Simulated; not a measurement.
A periodic model of liquid or glassy (it is in mid-quench) Si46Ge12H8: The frame is taken from the quench, at a set temperature of 1305 K (mean kinetic temperature of the ramp that ends there 1441 K), run with the CHGNet potential and a short-range wall. The volume is set by the preparation, not predicted. It is a model cell: composition and starting density were chosen by hand, and all elements were melted together. Levels lie close to the Fermi energy in this frame, and no moments were tried. The stretch lasted under a few ps.

```xyz
66
Lattice="11.7603 0.0000 0.0000 0.0000 11.7603 0.0000 0.0000 0.0000 11.7603" Properties=species:S:1:pos:R:3 pbc="T T T"
Si     1.2119     0.1730     6.7112
Si     9.2657     6.4746     8.6609
Si     2.1987     7.1193     3.1157
Si     9.1612     9.5626     6.7851
Si     9.9263     7.0490     6.5564
Si     9.1056     4.5910     0.1608
Si     7.5268     3.1369     7.1628
Si     2.4362     9.5044     3.3621
Si    11.5714     9.6059     6.4611
Si     6.2124    10.2510     8.4207
Si     5.3206    11.4585    11.2306
Si     3.2429     7.7208     5.5109
Si    10.4297     7.8300    10.4254
Si     6.2975    10.9624     1.4405
Si    10.5741     7.9699     1.1366
Si     2.3711     6.4781     8.7394
Si     7.2865     7.9017     8.6553
Si     9.0458     9.9469    10.4325
Si    10.7319     5.5713     1.5401
Si     8.0947     6.7207     5.2651
Si     7.4698    11.1212     3.9949
Si     9.4323     1.0227    10.3800
Si     4.5029     9.3605    10.5192
Si     5.2942     0.1204     3.2591
Si     3.1991     0.3218     4.3102
Si     9.0060    11.6694     0.9744
Si     3.5732    10.9567     8.1314
Si     2.4348    10.2310     5.3856
Si     6.1525     7.4008     6.5599
Si     5.1050     3.4144     8.0766
Si     9.5968     3.0832     9.9802
Si     9.1018     8.6261     3.7521
Si     1.2619     4.8794     7.8362
Si     1.3915     7.9105     6.9424
Si    10.2917    11.7083     7.9619
Si     2.2488     9.1725     9.1832
Si    11.6696     5.6979     6.0730
Si     3.6978    11.0402     1.7052
Si     8.6419     9.1651     0.7730
Si     4.8914     9.5846     6.0824
Si     6.0796     4.8107     5.9991
Si    10.8872     1.5039     5.9369
Si     0.6843     4.6542     0.3129
Si     8.2825     4.6198     9.2610
Si    11.5771     8.3225     2.9575
Si     0.3011     6.2794     3.9146
Ge    11.6225     2.1571     0.1639
Ge     6.5373     8.8557     4.4267
Ge     0.6544     6.3479    10.3811
Ge     2.6398     3.1196     7.4051
Ge     2.2485     9.4148     0.3289
Ge     2.5334     1.0335     9.1093
Ge     0.0524    10.5845     3.9765
Ge     5.0393     1.4468     6.4399
Ge     0.4075     2.6811     9.3865
Ge     7.2778     0.5722     6.5398
Ge     0.6511    11.1725    10.8044
Ge     7.4830     0.3549     8.9438
H      7.7660     3.7721     0.9628
H      9.8607     0.0535     2.2765
H      2.2620     1.5350     4.1654
H     10.2077     2.1771     7.1902
H      8.7893     9.3711     8.1522
H     11.6216     2.6859     5.2718
H     10.8926     4.5706     5.3378
H      4.8107     4.7722     5.2041
```

Method: PBE, scalar-relativistic without spin-orbit coupling (plane waves to 420 eV, PAW). Sampling: one k-point at (1/4, 1/4, 1/4); Fermi-Dirac width 0.1 eV; no spin polarisation. One k-point is coarse where levels lie close to the Fermi energy, as here: forces can move by some tenths of an eV/Å on a denser mesh.

Problem. What static pressure (without the ions' kinetic part) does the frame have on this sampling and cutoff?

Solution. -0.77 GPa

Problem. What forces act on the atoms?

Solution. 
```tsv
atom	Fx	Fy	Fz
Si1	-0.76	-0.07	0.75
Si2	0.72	1.67	1.00
Si3	1.73	0.36	-0.23
Si4	0.81	0.28	-2.80
Si5	0.00	1.17	0.47
Si6	-1.85	-1.54	0.36
Si7	-0.97	0.67	0.01
Si8	-0.34	-0.93	-2.72
Si9	0.38	0.81	-0.22
Si10	-1.38	-1.75	-0.12
Si11	-0.75	0.38	-0.87
Si12	0.10	0.42	-0.80
Si13	0.04	0.09	-0.24
Si14	1.86	-0.27	0.38
Si15	-1.11	-1.46	-2.62
Si16	1.69	2.60	0.77
Si17	-0.76	0.79	-0.30
Si18	0.51	0.23	-1.24
Si19	-0.07	0.75	0.86
Si20	-0.83	0.00	-0.92
Si21	0.04	0.02	0.18
Si22	-0.21	-3.58	0.97
Si23	-0.42	-0.09	-0.95
Si24	0.63	0.51	0.95
Si25	0.46	1.34	0.00
Si26	-0.68	-0.40	-0.09
Si27	1.12	-1.29	-0.69
Si28	-0.35	0.25	2.95
Si29	-0.06	-0.64	0.78
Si30	0.07	0.13	-0.65
Si31	2.13	1.43	0.83
Si32	-0.22	0.14	0.00
Si33	-2.48	-0.93	-0.30
Si34	0.11	0.04	0.70
Si35	0.31	-0.41	-0.09
Si36	0.36	0.11	0.19
Si37	-0.01	-1.06	-0.01
Si38	-0.43	-0.29	-0.23
Si39	-1.10	0.67	1.31
Si40	-0.05	-0.24	0.83
Si41	0.44	0.71	0.92
Si42	0.34	-0.42	0.49
Si43	0.60	-0.41	-0.21
Si44	-2.05	-0.41	-0.37
Si45	1.41	1.18	2.85
Si46	-1.03	-0.58	-1.04
Ge47	-0.04	0.33	-0.15
Ge48	-0.32	-0.05	-0.65
Ge49	-0.09	-0.02	-0.12
Ge50	1.77	-1.50	-0.13
Ge51	0.11	-0.13	-0.34
Ge52	-0.84	0.57	0.01
Ge53	-0.04	0.07	0.49
Ge54	-1.42	0.10	-0.06
Ge55	-0.50	0.50	-0.08
Ge56	1.16	-0.38	-1.52
Ge57	0.11	0.13	-0.44
Ge58	0.52	0.43	1.70
H59	1.64	0.93	-0.89
H60	-0.01	0.11	-0.57
H61	0.44	-0.32	-0.15
H62	0.31	0.29	-0.35
H63	-0.60	-0.62	2.21
H64	-0.29	-0.22	0.07
H65	0.06	-0.05	0.60
H66	0.09	-0.14	-0.50
```
(forces in eV/Å)
